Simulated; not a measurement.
# HgSe: energy against strain

HgSe (zinc blende, F-43m, 30.664 Å³/atom at rest) under an equal strain ε in the (001) plane with the normal axis free, as in a coherent film. PBE in a plane-wave DFT program (PAW, default set), 420 eV, 13×13×13 Γ-centred mesh, Fermi-Dirac smearing 0.05 eV; ions are relaxed within the symmetry of each cell.

Here s stands for strain and y for E less E0.

| strain (%) | E less E0 (meV/atom) |
|---|---|
| -3.00 | ? |
| -1.50 | 1.58 |
| -1.00 | 0.70 |
| -0.50 | 0.17 |
| 0.00 | 0.00 |
| 0.50 | 0.17 |
| 1.00 | 0.68 |
| 1.50 | 1.51 |

Question: Using a parabola, estimate the missing y at s = -3.00 from the other rows, showing the fit.

Answer: Least squares gives y = 0.000 - 0.0179·s + 0.6871·s². Residuals (row less fit): 0.007, -0.005, -0.011, 0.000, 0.007, 0.011, -0.009; standard error 0.011 (degrees of freedom: 4). Twice the quadratic coefficient over the volume, 2 × 0.6871 meV × 10⁴ × 0.1602 / 30.664 Å³, is twice the biaxial elastic modulus of this plane = 72 ± 0.5 GPa. At the withheld row, y = 0.000 - 0.0179 × (-3.0) + 0.6871 × (-3.0)² = 6.238 meV/atom. The calculation gives 6.51 meV/atom, 0.272 meV/atom above the prediction (4.2 % of the range of y in the table). The row lies outside the fitted rows, so this is an extrapolation. From the scatter of the fitted rows alone, a prediction at this place has a standard error of 0.040 meV/atom, so the miss is 6.8 times that.

One order more, fitted to all 13 runs of the series, follows each within 0.01, so the miss is the next term of a smooth law. This level leaves no gap over 0.05 eV at strain -3.00, -1.50, -1.00, -0.50, 0.00, 0.50, 1.00, 1.50, where the mesh may be coarse. Rows are the converged runs of the series near zero and its far end; series whose fitted rows scatter by over a few per cent of the range, as at a crossing or softening among them, aren't shown in this form. Most that stay on the fit to the last digits aren't either.
